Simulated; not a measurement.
The parent structure is BaZrO3 in the cubic perovskite structure (space group Pm-3m, No. 221; a = 4.2272 Å). Axes: x, y, z lie along the cube axes.

Level of theory: PBE (PAW, no spin-orbit coupling).

A first run, uniaxial strain ε_zz = −2.08 %, gives secant values C11 ≈ 330 GPa and C12 ≈ 83 GPa from its stress. A second run applies isotropic strain −0.80 %.

What does linear elasticity predict for the bulk modulus −ΔP/(ΔV/V₀) in the second run, and what does the run give?

Linear elasticity: (C11 + 2 C12)/3 = 170 GPa. The run gives 160 GPa; any difference comes from nonlinear terms at these strains and numerical noise.

Stability against distortions was not tested.
